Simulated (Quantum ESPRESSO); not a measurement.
## σxx against uniaxial strain in rock-salt ZrC (space group 225): C11 (Quantum ESPRESSO, PBE)

```xyz
2
Lattice="0.0000 2.3552 2.3552 2.3199 0.0000 2.3552 2.3199 2.3552 0.0000" Properties=species:S:1:pos:R:3 pbc="T T T"
Zr     0.0000     0.0000     0.0000
C      2.3199     2.3552     2.3552
```

Level of theory: PBE, PSlibrary PAW (PBE) pseudopotentials (plane waves; Quantum ESPRESSO). Settings: ecutwfc = 72 Ry; ecutrho = 576 Ry; occupations = smearing; smearing = fermi-dirac; degauss = 0.0036749 Ry; potentials = {Zr: Zr.pbe-spn-kjpaw_psl.1.0.0.UPF, C: C.pbe-n-kjpaw_psl.1.0.0.UPF}; K_POINTS = automatic 24 24 24 0 0 0; conv_thr = 1e-10 Ry; mixing_beta = 0.3. The cell above is the first row's. The rows stretch one cube axis (x) by the strain ε and hold the other two. Stress is positive in tension. In all rows fractional positions and the k mesh are held.

```
ε (%)  σxx (GPa)
-----  ---------
-1.5           ?
-1.0       -4.66
-0.5       -2.18
0.0         0.17
0.5         2.39
1.0         4.50
1.5         6.49
2.0         8.38
```

Q: Fit σxx against ε with a parabola, and predict the withheld value at ε = -1.5.

A: Least squares gives σxx = 0.162 + 4.5788·ε - 0.2367·ε². Residuals (row less fit): -0.006, 0.007, 0.008, -0.002, -0.004, -0.008, 0.007; standard error 0.008 (degrees of freedom: 4). The slope at ε = 0, 4.5788 GPa per cent, gives C11 ≈ 100 × 4.5788 = 458 GPa, for the static lattice. At the withheld row, σxx = 0.162 + 4.5788 × (-1.5) - 0.2367 × (-1.5)² = -7.239 GPa. The calculation gives -7.28 GPa, 0.041 GPa below the prediction (0.3 % of the range of σxx in the table). The row lies outside the fitted rows, so this is an extrapolation. From the scatter of the fitted rows alone, a prediction at this place has a standard error of 0.016 GPa, so the miss is 2.6 times that.

Carrying the step between the two nearest rows on in a straight line would have given -7.14, off by 0.14; series whose last step already gives the withheld value aren't shown. The reference cell has the volume at which an earlier scan in this program and functional put its minimum by a fit. The runs keep the symmetry of the cell, so they don't test it for distortions. The unstrained cell stands at a pressure of -0.17 GPa, and the constants belong to that pressure. By symmetry this strain leaves no force on the atoms; the largest in the rows is 0.000 eV/Å. Without a gap such slopes are sensitive to mesh and smearing. Cutoffs and mesh are single choices, not tested for convergence of this quantity. Series with a scatter that would blur these digits, or in which a gap closes, are not shown. Strain series were run only where this level's volume lies within 10 % of a first guess from the measured size.
